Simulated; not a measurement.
# I on the 1x1 (100) surface of rock-salt TiC (cut with top plane C + Ti), one in a 2x2 cell, started at the site 'bridge C-Ti (span 2.2 Å)'

Host crystal: rock-salt TiC, a metal or without a clear band gap (PBE).

Computed with PBE (plane waves to 420 eV, PAW).

Model: 33-atom slab, 6.6 Å thick at the start under the adsorbate (thin: gaps and levels are the slab's own), 5x5x1 mesh, Fermi-Dirac 0.1 eV, dipole correction, 16 atoms held, the rest relaxed; start symmetry kept, larger cells not searched; no spin, no spin-orbit, no U, no dispersion correction. At the end it is bonded to C + 4 Ti. In PBE it is, or lies within 0.03 eV of, the lowest of the starts that converged.

```
Property                                                                                                                                         Result
--------------------------------------------------------------------------------------  ---------------------------------------------------------------
adsorption energy against ½ I2(g)                                                                                                              -0.40 eV
work function of the top face                                                                                                                   3.92 eV
change of the work function                                                                                                                    -0.54 eV
change of the step from the bottom to the top vacuum level, against the clean slab                                                             -0.51 eV
energy released by relaxation                                                                                                                   0.33 eV
height of the binding atom over the mean of the host atoms within 0.3 Å of the top one                                                          2.314 Å
nearest host atoms of the binding atom                                                                          C at 2.22 Å, Ti at 3.23 Å, Ti at 3.24 Å
largest move of a host atom                                                                                                                      0.04 Å
note                                                                                    in the relaxation the adsorbate left its starting site by 1.1 Å
cost                                                                                                                     around 28 core-minutes (rough)
```

A negative adsorption energy means that the adsorbate is more stable on the surface than in its reference.
